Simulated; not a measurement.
AlN (P6_3mc), PBE with spin-orbit coupling, rigid bands. Band gap 4.17 eV, N_c = 4.25e18 cm⁻³ and N_v = 6.02e19 cm⁻³ at 300 K, conductivity masses along x (a = (3.11, 0.00, 0.00) Å; b = (-1.56, 2.70, 0.00) Å; c = (0.00, 0.00, 4.98) Å) of 0.313 mₑ (electrons) and 3.73 mₑ (holes). Take k_BT = 0.02585 eV.

Question: What thermal injection velocity √(2k_BT/πm) limits a ballistic channel along the direction named?

Answer: 9.62e6 cm/s for electrons and 2.79e6 cm/s for holes, a ratio of √(m_h/m_e) = 3.45, for dilute carriers.

Question: A film of it is 8 nm thick, with its normal along the direction named. Estimate the confinement energies in an infinite well.

Answer: ħ²π²/(2m t²) = 0.376 eV·nm²/(m/mₑ × t²) gives 18.8 meV for electrons and 1.58 meV for holes, so the gap would widen to about 4.19 eV. Finite barriers and nonparabolic bands lower this, and with several valleys or bands the heaviest mass along the normal sets the lowest level, not this average.

Question: Find the intrinsic carrier density and the intrinsic Fermi level.

Answer: n_i = √(N_c N_v) exp(−E_g/2k_BT) = 1.60e19 × exp(−80.65) = 1.5e-16 cm⁻³. The level lies (k_BT/2) ln(N_v/N_c) = 34 meV from mid-gap (positive towards the conduction band). Each 0.1 eV added to the gap lowers n_i by a factor of 6.9.

Rigid bands with the computed gap; masses take one relaxation time for all states. Geometry: cell and atoms relaxed with PBEsol.
